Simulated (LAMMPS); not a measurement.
An MD run on a free-standing liquid film of Au with 75 % of Au sites Pt, 2352 atoms, at 2240 K.

Computed with classical MD, pair style eam, the elements' _u3.eam files (universal-3 set of Foiles, Baskes and Daw); code LAMMPS.

Estimate the surface tension, the number density in the middle, the excess potential energy of the surface for this model.

surface tension: 0.76 ± 0.03 N/m; number density in the middle: 0.0575 Å⁻³; excess potential energy of the surface: 0.94 J/m².
